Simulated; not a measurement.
## A computed series for HgTe: response to strain

Consider HgTe in the zinc blende structure (space group F-43m, No. 216).

```xyz
2
Lattice="0.0000 3.2549 3.2549 3.2549 0.0000 3.2549 3.2549 3.2549 0.0000" Properties=species:S:1:pos:R:3 pbc="T T T"
Hg     0.0000     0.0000     0.0000
Te     1.6274     1.6274     1.6274
```

Cartesian axes are those of the cell as printed.

Strains are applied to the cell and any free atomic positions relax.

All numbers come from PBEsol, scalar-relativistic without spin-orbit coupling.

Candidates:
(a) uniaxial strain ε_zz = +3.00 %
(b) uniaxial strain ε_zz = +1.50 %
(c) uniaxial strain ε_zz = +2.50 %

Notes on the quantities. energy relative to the base: free energy F.

### Question
The base is the relaxed cell, and the other cell strains are held at zero. Order the candidates by energy relative to the base, lowest first, and estimate each energy in meV/atom.

### Answer
(b) uniaxial strain ε_zz = +1.50 % (+1.3 meV/atom), (c) uniaxial strain ε_zz = +2.50 % (+3.5 meV/atom), (a) uniaxial strain ε_zz = +3.00 % (+4.9 meV/atom)

The mesh was chosen for an insulator and is coarse for the gapless case. Stability against distortions was not tested. The final runs are not spin-polarised.
